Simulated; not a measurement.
Take BN in the zinc blende structure (space group F-43m, No. 216) as the base.

```xyz
2
Lattice="0.0000 1.8028 1.8028 1.8028 0.0000 1.8028 1.8028 1.8028 0.0000" Properties=species:S:1:pos:R:3 pbc="T T T"
B      0.0000     0.0000     0.0000
N      0.9014     0.9014     0.9014
```

Cartesian axes are those of the cell as printed.

All numbers come from PBEsol (PAW; 420 eV plane waves; spin-orbit coupling left out).

Strains are applied to the cell and any free atomic positions relax.

One change was made to it. Results:

The band gap drops by 0.26 eV (4.30 eV → 4.04 eV); the energy goes up by 3.3 meV/atom.

Which change produced these results?
A. uniaxial strain ε_zz = +3.00 %
B. uniaxial strain ε_zz = −1.50 %
C. uniaxial strain ε_zz = −0.50 %
D. uniaxial strain ε_zz = +1.00 %

B, uniaxial strain ε_zz = −1.50 %. For comparison, the energy relative to the base in the other runs: uniaxial strain ε_zz = +1.00 % gives +1.4 meV/atom; uniaxial strain ε_zz = −0.50 % gives +0.4 meV/atom; uniaxial strain ε_zz = +3.00 % gives +13 meV/atom.

No phonon test of stability was made.
